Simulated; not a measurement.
Pressure series in TaS2

Base system: TaS$_{2}$ in the CdI2 type structure (space group P-3m1, No. 164; a = 3.366 Å, c = 5.954 Å; layered, stacked along the Cartesian z axis).

Cell and atoms are relaxed at each pressure.

All numbers come from plane-wave PAW DFT at the r2SCAN+rVV10 level (unnamed code 500 eV), no SOC.

Candidates:
(a) pressure 15 GPa
(b) pressure 75 GPa
(c) pressure 30 GPa

Base values:

The c/a ratio comes out as 1.769.

Q: Order them by c/a ratio, highest first.

A: (b) pressure 75 GPa (1.669), (a) pressure 15 GPa (1.660), (c) pressure 30 GPa (1.647)

Load acts through the strain it causes; cell and atoms are relaxed under it. No phonon test of stability was made. Competing high-pressure phases were not computed. All final runs are without spin polarisation. An odd electron count without spin: TaS2.
